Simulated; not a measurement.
# Effective masses and thermopower of InP (I-4m2)

Here is the system:

```xyz
2
Lattice="0.0000 2.9588 2.8851 2.9588 0.0000 2.8851 2.9588 2.9588 0.0000" Properties=species:S:1:pos:R:3 pbc="T T T"
In     0.0000     0.0000     0.0000
P      1.4794     1.4794     1.4426
```

Method: PBEsol with spin-orbit coupling, rigid bands (plane waves, PAW). Condition of this run: uniaxial stress zz = 1 GPa (compression positive) (the target of the relaxation). Geometry: cell and atoms relaxed with PBEsol, then loaded as said.

```json
{
 "band_gap": "0.51 eV",
 "electron conductivity mass (300 K, dilute)": "0.061 (x), 0.061 (y), 0.054 (z) mₑ",
 "hole conductivity mass (300 K, dilute)": "0.48 (x), 0.48 (y), 0.29 (z) mₑ",
 "effective density of states N_c (300 K)": "3.1e17 cm⁻³",
 "effective density of states N_v (300 K)": "7.0e18 cm⁻³",
 "density_of_states_mass_electrons": "0.053 mₑ",
 "density_of_states_mass_holes": "0.43 mₑ",
 "Seebeck coefficient, n-type 1e19 cm⁻³, 300 K": "-44 μV/K",
 "Seebeck coefficient, p-type 1e19 cm⁻³, 300 K": "253 μV/K",
 "best p-type power factor at 300 K for τ = 10 fs (best axis; densities from 1e16 to 1e21 cm⁻³ tried, whether or not they can be reached)": "11.7 μW/(cm·K²) at 3e20 cm⁻³"
}
```

Rigid bands; masses and Seebeck coefficients take one relaxation time τ for all states and one kind of carrier; polarons and phonon drag are left out.
